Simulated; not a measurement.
Cells marked so need not be the phases stable at ambient conditions, and some may be hypothetical.

No gap correction and no spin-orbit coupling; mid-gap values are interpolated between computed energies.

A. WS2 (P-6m2, a single layer with vacuum between its periodic images, not the bulk crystal, 3 atoms a cell, 48.8 Å³ an atom with the vacuum counted), along the normal of (100), which lies in the layer
B. LaF$_{3}$ (P6_3cm, not sure to be the ambient phase, 24 atoms a cell, 13.6 Å³ an atom), along the normal of (100)
C. Al$_{2}$O$_{3}$ (R-3, not sure to be the ambient phase, 10 atoms a cell, 8.9 Å³ an atom), along the normal of (100)
D. Rb$_{2}$MgF$_{4}$ (I4/mmm, not sure to be the ambient phase, 7 atoms a cell, 16.1 Å³ an atom), along the normal of (100)
E. MgBr2 (P-3m1, CdI2 type, not sure to be the ambient phase, 3 atoms a cell, 26.4 Å³ an atom), along the normal of (111)

Q: Put the candidates in order of mid-gap decay constant of the slowest evanescent state, lowest first, for r2SCAN run with an electronic-structure code.

A: A (0.20 1/Å), E (0.31 1/Å), C (0.41 1/Å), D (0.53 1/Å), B (0.57 1/Å)
